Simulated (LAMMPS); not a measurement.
LAMMPS 22 Jul 2025, classical MD, Tersoff (SiC.tersoff): SiC, 21952 atoms.

* **task**: MD, nve
* **potential**: Tersoff, SiC.tersoff
* **copies of the repeat unit**: 14×14×14
* **shape (slab and sphere leave vacuum in the box)**: bulk
* **temperature**: 800 K
* **steps**: 1500
* **timestep**: 1 fs
* **neighbor skin**: 4 Å
* **neigh_modify**: every 1 delay 0 check yes
* **thermo**: 100
* **newton**: on (default)
* **atom_modify sort (bins of 2 Å where set)**: 1000 (default)
* **comm_style**: brick (default)
* **box**: 61.0 × 61.0 × 61.0 Å
* **start**: generated zinc blende lattice, warmed in an untimed run
* **compared values**: energy and forces of the first step, drift over the run

Hardware: Arm Neoverse V2, 96 cores on 1 socket, no SMT, 1 L3 cache group.

Run on 32 ranks, it takes 2.8 s from launch to exit:

```bash
# ahead of the timed run: OMP_NUM_THREADS=1 mpirun -np 48 lmp -in in.warm -log none -nocite
OMP_NUM_THREADS=1 mpirun -np 32 lmp -in in.lmp -log log.lammps -nocite
```

From its output:

```
  using 1 OpenMP thread(s) per MPI task
  2 by 4 by 4 MPI processor grid
  21952 atoms
  master list distance cutoff = 7
  ghost atom cutoff = 7
Per MPI rank memory allocation (min/avg/max) = 3.216 | 3.502 | 3.6 Mbytes
96.3% CPU use with 32 MPI tasks x 1 OpenMP threads
...
Loop time of 2.63241 on 32 procs for 1500 steps with 21952 atoms

Performance: 49.232 ns/day, 0.487 hours/ns, 569.819 timesteps/s, 12.509 Matom-step/s
96.3% CPU use with 32 MPI tasks x 1 OpenMP threads

MPI task timing breakdown:
Section |  min time  |  avg time  |  max time  |%varavg| %total
---------------------------------------------------------------
Pair    | 2.3303     | 2.4184     | 2.4911     |   2.3 | 91.87
Neigh   | 0          | 0          | 0          |   0.0 |  0.00
Comm    | 0.12382    | 0.19595    | 0.28289    |   8.0 |  7.44
Output  | 0.00032362 | 0.00036931 | 0.00066567 |   0.0 |  0.01
Modify  | 0.0065517  | 0.0067175  | 0.0070254  |   0.1 |  0.26
Other   |            | 0.01094    |            |       |  0.42

Nlocal:            686 ave         705 max         671 min
Histogram: 3 2 3 2 10 6 2 3 0 1
Nghost:           3062 ave        3077 max        3043 min
Histogram: 1 0 3 2 2 14 2 3 2 3
Neighs:              0 ave           0 max           0 min
Histogram: 32 0 0 0 0 0 0 0 0 0
FullNghs:      98940.1 ave      101864 max       96571 min
Histogram: 2 3 3 2 10 5 3 2 1 1

Total # of neighbors = 3166082
Ave neighs/atom = 144.2275
Neighbor list builds = 0
Dangerous builds = 0
```

Times are wall-clock medians of two to five runs, from launch to exit, with nothing else on the machine. Unless noted, each process is bound to its own block of adjacent cores. The times hold for this build (PyPI wheel: MPICH, OPENMP and OPT packages). Scratch files lie in a memory file system. A preparatory run goes ahead and isn't timed.

**Question.** Read the timing block: which change would cut the largest part, on the same cores and with the result kept within 1.0 meV/atom in energy, 10 meV/Å in forces on 48 atoms, 0.20 meV an atom in drift of the total energy?

**Answer.** The largest part is pair forces (Pair), 91.87 % of the loop time. Over the ranks it runs from 2.3 to 2.5 s, at 686 atoms a rank on average. One change that relieves it (others may too): going from skin = 4 Å to skin = 1 Å, one of the fastest among the values tried that keep the result: 2.8 s to 1.9 s (1.5× as fast). List entries an atom go from 144 to 28, Neigh from 0 to 0.0019 s and Pair from 2.4 to 1.6 s. Neighbour list builds go from 0 to 3. These two results differ by: energy equal as printed, forces on 48 atoms equal as printed, drift of the total energy under 0.001 meV an atom. Others tried: skin = 1.5 Å (2.0 s); skin = 0.5 Å (2.1 s); skin = 2 Å (2.1 s); skin = 0.2 Å (2.2 s); skin = 3 Å (2.4 s).
